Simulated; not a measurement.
**Hypothetical CdI2 type SiO2: thickness series**

Base system: SiO2 in the CdI2 type structure (space group P-3m1, No. 164; a hypothetical phase, not in the database extracts checked; layered, stacked along the Cartesian z axis).

```yaml
crystal:
  lattice:
    - [2.67027, 0.00000, 0.00000]
    - [-1.33513, 2.31252, 0.00000]
    - [0.00000, 0.00000, 4.54229]
  atoms:
    - { symbol: Si, position: [0.00000, 0.00000, 0.00000] }
    - { symbol: O, position: [0.66667, 0.33333, 0.19876] }
    - { symbol: O, position: [0.33333, 0.66667, 0.80124] }
```

Free-standing slabs (3 atom(s) a layer) normal to the stacking axis with 15 Å of vacuum; in-plane cell relaxed.

Method: r2SCAN+rVV10, no spin-orbit coupling.

Notes on the quantities. excess energy per area of both faces: slab less bulk energy over the cell's area: twice a surface energy.

```csv
variant,excess energy per area of both faces,gap character,band gap
base,–,–,7.21 eV
1 layer,(withheld),(withheld),(withheld)
2 layers,0.33 J/m²,"indirect, K–Γ (62 % along) → Γ",7.58 eV
3 layers,0.34 J/m²,"indirect, K–Γ (64 % along) → Γ",7.43 eV
```

Task: What belongs in the blanks?

Result: 
- 1 layer, excess energy per area of both faces: 0.30 J/m²
- 1 layer, gap character: indirect, a point on the K–Γ line → Γ
- 1 layer, band gap: 7.92 eV

Slab and bulk use the same in-plane k-mesh (14 × 14). No phonon test of stability was made.
